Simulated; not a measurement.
Substrate model: beta-cristobalite SiO2(100) with geminal silanols, 2x2 cell, lowest Si atoms H-capped and held; cell 10.3 x 10.3 Å; in-plane lattice constant set by hand; about 5 Å thick over the host's atoms, 20 atoms held. These are PBE-D3(BJ) (plane waves to 420 eV, PAW) values and carry that method's errors. Sampling: 1x1x1 k points. The slab states were run without spin polarisation. Results hold for this slab, coverage and mesh. Energies are static: no zero-point or thermal part. Each state was relaxed from one prepared geometry.

One H2O a cell is brought to the surface left by an earlier step (AlH3 exchanges a ligand with a surface O-H group and H2 forms), after H2 has left. Relaxed result near the molecule:

```
atom     x (Å)   y (Å)  z (Å)
------  ------  ------  -----
Si(2)    5.354  10.702  5.724
O(12)   -0.238   9.265  4.927
O(15)    0.575   6.656  4.711
O(36)    1.685  10.256  6.503
H(37)    1.823   9.268  6.630
O(40)    1.332   5.364  6.817
H(41)    1.155   4.765  7.560
O(44)    4.250  10.756  6.944
H(45)    3.282  10.769  6.691
H(47)    6.897   9.385  6.689
O(50)    4.059   5.843  6.776
Al(a0)   2.793   6.787  7.516
H(a2)    2.398   6.423  9.025
H(a3)    2.073   7.897  6.597
O(b0)    4.098   8.292  8.210
H(b1)    4.140   9.203  7.802
H(b2)    4.012   8.417  9.168
```

Question: What is the adsorption energy against the free H2O and the slab before, and how much of it is dispersion?

Answer: -0.65 eV (negative: bound); the D3 term gives -0.18 eV of it. Bonds to the surface: Al(a0)-O(b0) 2.11 Å.

Here AlH3 is the monomer. The cristobalite slab is an idealised model of a hydroxylated silica surface, not a relaxed bulk phase.
